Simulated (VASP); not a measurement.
# GaN: energy against the displacement of an atom

GaN (zinc blende, F-43m, 11.355 Å³/atom and stress up to 0.06 GPa in the relaxed cell, cube axes along x, y and z) under a displacement u of the N atom at (1.124, 1.124, 1.124) Å, one of 2 in the cell, and of all its periodic images, along (1, 1, 1). PBEsol in VASP (plane waves, PAW), 600 eV, 12×12×12 Γ-centred mesh, Gaussian smearing 0.05 eV; the cell and the other atoms are held.

Here u stands for displacement and y for E less E0.

```csv
displacement (Å),E less E0 (meV/cell)
-0.180,?
-0.070,33.8
-0.040,10.5
-0.020,2.5
0.000,0.0
0.020,2.4
0.040,9.2
0.070,26.6
```

Task: Using a parabola, estimate the missing y at u = -0.180 from the other rows, showing the fit.

Result: Least squares gives y = -0.01 - 40.43·u + 6165.4·u². Residuals (row less fit): 0.77, -0.97, -0.76, 0.01, 0.75, 0.96, -0.77; standard error 1.03 (degrees of freedom: 4). Twice the quadratic coefficient is the force constant of this zone-centre displacement, 12.3 ± 0.4 eV/Å². At the withheld row, y = -0.01 - 40.43 × (-0.18) + 6165.4 × (-0.18)² = 207.03 meV/cell. The calculation gives 269.6 meV/cell, 62.57 meV/cell above the prediction (23.2 % of the range of y in the table). The row lies outside the fitted rows, so this is an extrapolation. From the scatter of the fitted rows alone, a prediction at this place has a standard error of 6.39 meV/cell, so the miss is 9.8 times that.

A polynomial of degree 3 through the 12 other runs of the series gives 263.7 there, so most of the miss is curvature that the fit leaves out. GaN is here a metastable form; wurtzite is the usual one. Rows are the converged runs of the series near zero and its far end, less any whose ions stayed unrelaxed beside relaxed ones; series whose fitted rows scatter by over a few per cent of the range, as at a crossing or softening among them, aren't shown in this form. Most that stay on the fit to the last digits aren't either.
